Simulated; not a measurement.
The complex Ru vacancy + Ir on the Ru site in hcp Ru (the Ru site; Ru 2.66 Å away) and its isolated parts, neutral cells.

The numbers are results of PBE, PAW (plane waves to 420 eV), not measurements. Details: 48-site cell; 4×4×4 shifted k-points; no spin–orbit coupling; not converged in cell size; the relaxation kept the symmetry of the starting site; flagged in the runs: for some of the defects a host that isn't quite at rest in this cell.

```
defect             charge  E_f, elements as references (eV)
-----------------  ------  --------------------------------
Ru vacancy              0                              2.78
Ir on the Ru site       0                             -0.27
```

### Question
Is the complex bound, by how much, and in which charge state?

### Answer
The complex has charge 0 and E_f = 2.45 eV: 2.78 + -0.27 − (2.45) = 0.06 eV, within the error of this cell, so no clear binding.
